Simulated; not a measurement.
# A computed series for ZrN: response to strain

Start from ZrN in the rock salt structure (space group Fm-3m, No. 225; relaxed with 0.1 eV smearing).

```xyz
2
Lattice="0.0000 2.2978 2.2978 2.2978 0.0000 2.2978 2.2978 2.2978 0.0000" Properties=species:S:1:pos:R:3 pbc="T T T"
N      0.0000     0.0000     0.0000
Zr     2.2978     2.2978     2.2978
```

Cartesian axes are those of the cell as printed.

Strains are applied to the cell and any free atomic positions relax; under biaxial strain the out-of-plane vector relaxes too.

Computed with an electronic-structure code, PBE, PAW, cutoff 420 eV, no spin-orbit coupling, earlier PAW set.

Notes on the quantities. pressure: mean of the normal stresses, compression positive; energy relative to the base: free energy F.

| variant | pressure | space group | energy relative to the base | shortest interatomic distance |
|---|---|---|---|---|
| base | 0.0 GPa | Fm-3m (No. 225) | 0 meV/atom | 2.298 Å |
| biaxial strain −3.00 %, plane normal [110], relaxed out of plane | 10.9 GPa | Immm (No. 71) | +35 meV/atom | 2.229 Å |
| isotropic strain −0.51 % | 3.9 GPa | Fm-3m (No. 225) | +2.2 meV/atom | 2.286 Å |
| isotropic strain +1.26 % | -8.6 GPa | Fm-3m (No. 225) | [?] | 2.327 Å |
| uniaxial strain ε_zz = +2.29 % | -5.1 GPa | I4/mmm (No. 139) | [?] | 2.298 Å |
| tensor shear ε_xz = −2.32 % | 0.1 GPa | Immm (No. 71) | +9.9 meV/atom | 2.298 Å |

### Question
What belongs in the blanks?

### Answer

- isotropic strain +1.26 %, energy relative to the base: +13 meV/atom
- uniaxial strain ε_zz = +2.29 %, energy relative to the base: +9.6 meV/atom

Whether these cells are dynamically stable was not tested. All final runs are without spin polarisation. An odd electron count without spin: ZrN.
